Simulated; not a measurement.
**Response to strain in BN**

The parent structure is BN in the zinc blende structure (space group F-43m, No. 216; a = 3.6247 Å). Axes: x, y, z lie along the cube axes.

Strains are applied to the cell and any free atomic positions relax; under biaxial strain the out-of-plane vector relaxes too.

Computed with PBE/PAW, scalar-relativistic without spin-orbit coupling.

Candidates:
(a) biaxial strain +2.00 %, plane normal [001], relaxed out of plane
(b) biaxial strain −3.00 %, plane normal [001], relaxed out of plane
(c) biaxial strain −2.50 %, plane normal [001], relaxed out of plane
(d) biaxial strain −2.00 %, plane normal [001], relaxed out of plane
(e) biaxial strain −1.50 %, plane normal [001], relaxed out of plane

**Question.** Order them by out-of-plane strain, highest first.

**Answer.** (b) biaxial strain −3.00 %, plane normal [001], relaxed out of plane (+1.28 %), (c) biaxial strain −2.50 %, plane normal [001], relaxed out of plane (+1.07 %), (d) biaxial strain −2.00 %, plane normal [001], relaxed out of plane (+0.86 %), (e) biaxial strain −1.50 %, plane normal [001], relaxed out of plane (+0.64 %), (a) biaxial strain +2.00 %, plane normal [001], relaxed out of plane (-0.87 %)

Stability against distortions was not tested.
